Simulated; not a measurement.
Neutral vacancies and substitutions in the top plane and in the middle of a thin slab of the 1x1 (111) surface of fcc Ni, ferromagnetic, one in a 3x3 cell. Formation energies count from the elements' reference phases (gases for N, O, F, Cl, S8 for S). A negative difference means that the defect prefers the surface.

These are PBE (plane waves to 420 eV, PAW) values and carry that method's errors.

| defect | at the surface (eV) | in the middle (eV) | surface − middle (eV) |
|---|---|---|---|
| Al on Ni | ___ | -1.58 | ___ |
| Cu on Ni | ___ | 0.19 | ___ |
| Ni vacancy | ___ | 1.36 | ___ |

### Question
Complete the blanks.

### Answer

- Al on Ni, at the surface (eV): -1.68
- Al on Ni, surface − middle (eV): -0.10
- Cu on Ni, at the surface (eV): -0.08
- Cu on Ni, surface − middle (eV): -0.27
- Ni vacancy, at the surface (eV): 1.16
- Ni vacancy, surface − middle (eV): -0.20
